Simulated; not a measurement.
CaO under load (space group R-3m), PBE, rigid bands. Condition of this run: biaxial stress in (111) of -4.4 GPa (compression positive) (the target of the relaxation). Band gap 3.59 eV, N_c = 4.15e19 cm⁻³ and N_v = 4.26e19 cm⁻³ at 300 K, conductivity masses of 0.580 mₑ (electrons) and 1.42 mₑ (holes). Take k_BT = 0.02585 eV.

**Question.** What thermal injection velocity √(2k_BT/πm) limits a ballistic channel?

**Answer.** 7.06e6 cm/s for electrons and 4.51e6 cm/s for holes, a ratio of √(m_h/m_e) = 1.56, for dilute carriers.

**Question.** Find the intrinsic carrier density and the intrinsic Fermi level.

**Answer.** n_i = √(N_c N_v) exp(−E_g/2k_BT) = 4.20e19 × exp(−69.43) = 2.9e-11 cm⁻³. The level lies (k_BT/2) ln(N_v/N_c) = 0 meV from mid-gap (positive towards the conduction band). Each 0.1 eV added to the gap lowers n_i by a factor of 6.9.

**Question.** A film of it is 8 nm thick. Estimate the confinement energies in an infinite well.

**Answer.** ħ²π²/(2m t²) = 0.376 eV·nm²/(m/mₑ × t²) gives 10.1 meV for electrons and 4.14 meV for holes, so the gap would widen to about 3.60 eV. Finite barriers and nonparabolic bands lower this, and with several valleys or bands the heaviest mass along the normal sets the lowest level, not this average.

Rigid bands with the computed gap; masses take one relaxation time for all states. Spin-orbit coupling is left out; where it splits the top of the valence band, N_v and the p-type Seebeck coefficient come out somewhat high without it. Geometry: cell and atoms relaxed with PBEsol.
